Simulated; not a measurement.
## Point defect Se on the Sb site (broken-bond start) in zinc-blende GaSb

These are PBE, PAW (plane waves to 420 eV) values and carry that method's errors. Cell and caveats: 64-site cell; 2×2×2 shifted k-points; start: the Sb site; started 0.95 Å off site, one bond broken; no spin–orbit coupling; the functional closes the host's gap; energies good to tenths of an eV.

Neighbours after relaxation, in Å: of the Se atom: Ga 2.66, Ga 2.66, Ga 2.66, Ga 2.66.

Formation energies E_f are those of the neutral cell. Chemical conditions: Ga-rich (Δμ(Sb) = -0.32 eV, Δμ(Se) = -1.19 eV, bounded by GaSe (P6_3/mmc); only phases computed here count, gases as isolated molecules at 0 K); Sb-rich (Δμ(Sb) = 0.00 eV, Δμ(Se) = -0.86 eV, bounded by GaSe (P6_3/mmc); only phases computed here count, gases as isolated molecules at 0 K). Reference phases: Sb: rhombohedral Sb, Se: trigonal Se.

```json
[
 {"charge": "0†", "moment (μB)": "quenched", "largest move off a lattice site (Å)": "0.03", "E_f, Ga-rich (eV)": "0.74", "E_f, Sb-rich (eV)": "0.74"}
]
```

† Not settled in this cell, so no level is given: charge 0: a level filled in part.

Starting moments that weren't kept: charge 0 began with 1 μB and ended with 0.0.

No other site or start that was run ended lower by more than 0.1 eV.
